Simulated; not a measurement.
Band offset of AlAs/GaP (110) on GaP by the potential line-up, from a (110) superlattice of 7 layers of AlAs and 7 of GaP (both in the zinc blende type), in-plane lattice that of GaP; the cell holds Al7As7Ga7P7. The bulk AlAs is strained to the same in-plane lattice, with its length along the normal relaxed, so its edges and gap are not those of unstrained AlAs. Offsets are the edge of GaP less that of AlAs.

Levels used, each named beside its values: PBE (plane waves to 420 eV, PAW); HSE06 (plane waves to 420 eV, PAW). Geometries and values that name no level are of the first. Scalar-relativistic, without spin–orbit coupling; PBE gaps are too small against experiment. Its k-point mesh 6×5×1, Fermi–Dirac width 0.01 eV. HSE06 ran on meshes of its own (5×4×5); its edges and gaps are taken over the mesh and over extra points off it, mostly where PBE has its edges.

```json
[
 {"quantity (eV)": "valence edge over the bulk's mean potential (HSE06)", "AlAs": "1.166", "GaP": "2.932"},
 {"quantity (eV)": "conduction edge over the same (HSE06)", "AlAs": "2.619", "GaP": "5.257"}
]
```

In the superlattice the mean electrostatic potential energy in GaP lies -1.976 eV against that in AlAs (PBE).

Question: Work out the offsets and the type of alignment.

Answer: Valence: 2.932 − (1.166) + (-1.976) = -0.21 eV. Conduction: 5.257 − (2.619) + (-1.976) = +0.66 eV. The junction is type I (straddling).
